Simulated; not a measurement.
Base system: CoSn (space group P6/mmm, No. 191; a = 5.2416 Å, c = 4.1879 Å; non-magnetic).

All numbers come from an electronic-structure code, r2SCAN, PAW, cutoff 500 eV, no spin-orbit coupling.

Base values:

```
Item                   Result
-------------------  --------
c/a ratio               0.799
Lattice parameter a  524.2 pm
```

One thing is altered: full substitution Sn → C; the structure is relaxed again.

**Question.** What happens to the c/a ratio and lattice parameter a?

**Answer.** The c/a ratio decreases by 0.203, from 0.799 to 0.596; the lattice parameter a drops by 58.1 pm, from 524.2 pm to 466.1 pm.

No phonon test of stability was made. As relaxed here, CoC is a hypothetical phase, not in the database extracts checked. Starting moments died away, wholly or in part, for Sn → C and the base; another magnetic solution may exist. All final runs are without spin polarisation. An odd electron count without spin: CoC and CoSn. CoC changed shape or symmetry markedly on relaxing and may have left the parent's structure type.
